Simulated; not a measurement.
The starting structures come from a database of crystals and need not be the phases stable at ambient conditions.

By PBEsol, the system below comes out a metal.

**Open channels of MnPt (P4/mmm, not sure to be the ambient phase, 2 atoms a cell, 15.0 Å³ an atom, -7 GPa at this level) against energy**

Method: PBEsol (plane waves, PAW).

Direction: normal of (001); mesh across the current 32×32; rigid bands, no spin-orbit coupling. The ferromagnetic order is imposed.

```
E − E_F (eV)  G/A, both spins (10¹⁵ S/m²)
------------  ---------------------------
-1.5                                  1.2
-1.3                                  1.3
-1.1                                  1.3
-0.9                                  1.3
-0.7                                  1.3
-0.5                                  1.2
-0.3                                 0.97
-0.1                                 0.88
0.1                                     …
0.3                                  0.92
0.5                                   1.0
0.7                                   1.1
0.9                                     …
1.1                                  0.94
1.3                                     …
1.5                                   1.0
```

**Question.** Complete the blanks.

**Answer.** 
- 0.1, G/A, both spins (10¹⁵ S/m²): 0.91
- 0.9, G/A, both spins (10¹⁵ S/m²): 1.00
- 1.3, G/A, both spins (10¹⁵ S/m²): 0.98
